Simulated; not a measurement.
An input (PBE, PAW, 420 eV (spin-orbit coupling left out), earlier PAW set):

Input:
```yaml
crystal:
  lattice:
    - [4.2238699948, 0, 0]
    - [2.1119349974, 6.3401023137, 0]
    - [0, -1.4152480527, 5.0128164826]
  atoms:
    - { symbol: Ni, position: [0, 0, 0] }
    - { symbol: Ni, position: [0.2160684641, 0.5678630718, 0.6639394754] }
    - { symbol: Ni, position: [0.7839315359, 0.4321369282, 0.3360605246] }
    - { symbol: Sn, position: [0.4275475499, 0.1449049002, 0.3129252684] }
    - { symbol: Sn, position: [0.5724524501, 0.8550950998, 0.6870747316] }
    - { symbol: Sn, position: [0.1715161864, 0.6569676272, 0.1880823931] }
    - { symbol: Sn, position: [0.8284838136, 0.3430323728, 0.8119176069] }
basis: { ecutwfc: 420, ecutrho_ratio: 4, xc_grid: 2, fft_grid_basis: typed }
kpoints: { mp_grid: { grid: [11, 11, 8] } }
hamiltonian:
  xc: pbe
  dispersion: none
  pseudopotentials: { paw: { folder: ./paw }, kind: paw }
scf: { occupations: { method: fermi_dirac, width: 0.05 } }
relax: { f_tol: 0.005, max_steps: 50, cell: { stress_tol: 0.01, fix: [a, b, gamma] } }
output: { forces: true, stress: true }
checkpoint: { write: state.ck, write_every: 1000 }
```

Task: Which symmetry and how many k-points will the program report, and about how many plane waves at Γ?

Result: Space group C2/m (ITA 12) with 4 operations, k-points 270 of 968, and 2619 plane waves at Γ.

Task: And the final pressure?

Result: -2.92 GPa (compression positive).

The cells carry an imposed strain or load. Stability against distortions was not tested. The final runs are not spin-polarised. The cell was made from Ni3Sn4 (space group C2/m, No. 12; non-magnetic) by this change: biaxial strain +3.03 %, plane normal [001], relaxed out of plane.
